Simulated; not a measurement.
Input for TaSe2 alone, frozen as in the stack (TaSe2 trigonal-prismatic (1H)):

Input:
```yaml
crystal:
  lattice:
    - [3.437426026, 0.0, 0.0]
    - [-1.718713013, 2.976898262, 0.0]
    - [0.0, 0.0, 27.56]
  atoms:
    - { symbol: Se, position: [0.666666667, 0.333333333, 0.303148487] }
    - { symbol: Ta, position: [0.333333333, 0.666666667, 0.36436918] }
    - { symbol: Se, position: [0.666666667, 0.333333333, 0.42555557] }
  symmetry: { detect: true }
basis:
  ecutwfc: 420
  ecutrho_ratio: 4
  xc_grid: 2
kpoints:
  mp_grid: { grid: [15, 15, 1] }
hamiltonian:
  xc: pbe
  dispersion: none
  pseudopotentials: { kind: paw }
scf:
  n_extra_bands: 15
  occupations: { method: fermi_dirac, width: 0.05 }
output:
  forces: true
  eigenvalues: true
efield:
  axis: 3
  dipole_correction: true
```

Level of theory: PBE (plane waves to 420 eV, PAW). Scalar-relativistic, without spin–orbit coupling; the runs are not spin-polarised. Its k-point mesh 15×15×1, Fermi–Dirac width 0.05 eV. A dipole correction is on.

Task: What does the end of the output print (band table and long remarks left out, numbers rounded to eight decimals)?

Result: 
```
SCF converged after 8 iterations
an eigenvalue changed by more than its tolerance at an iteration that met the thresholds in force, so the SCF went on 1 time …
Free energy (F): -20872.861545 eV
Harris-Foulkes:  -20872.861545 eV  (|F-HF|=4.89e-8)
Internal energy: -20872.839912 eV  (E = F + TS)
E sigma→0 (E₀):  -20872.850729 eV
Entropy (-TS):   -0.021632 eV (-7.211 meV/atom)
Fermi energy:    -1.488945 eV
Dipole field:    D = 0.000054 V/Å  (p = 0.000084 e·Å, saw-weighted, corrected)
Work function:   Φ+ = 5.3404 eV   Φ− = 5.3418 eV
Levels:          The Fermi level and band energies are counted from a zero that moves with the ramp; work functions are not
--- Per-component energies (eV) ---
  E_band       = -1438.889121
  E_kinetic    = 603.460637
  E_local      = -59419.265362  (includes V_loc(G=0)·N_el)
  E_nonlocal   = -1177.455104
  E_hartree    = 29315.130032
  E_xc         = -427.429054
  E_vxc        = -401.102352  (∫ρ·V_xc dr)
  E_paw        = -12218.964092  (= ΣΔE_a)
  E_vpaw       = 325.217010  (= ΣTr[D̂ρ^β])
  E_aug_tail   = -0.000990  (compensation charges beyond the density's cutoff)
  E_efield     = 0.000000  (sawtooth field / dipole correction)
  E_vefield    = 0.000000  (∫n·V_field dr)
  E_ewald      = 22451.684020
  E_smearing   = -0.021632  (= −TS)
  E_closure    = 0.000000  (closes the sum)
  Σ components = -20872.861545   (vs F -20872.861545, Δ=0.00e0)
--- Forces (eV/Å), atoms counted from 1 ---
  atom   1  Se     0.00000000    0.00000000     0.00496363
  atom   2  Ta    0.00000000    0.00000000    -0.00968214
  atom   3  Se     0.00000000    0.00000000     0.00472131
  max |Σ_I F_I| component: 2.81e-6 eV/Å
```

Cost: about 30 core-seconds (a rough figure).
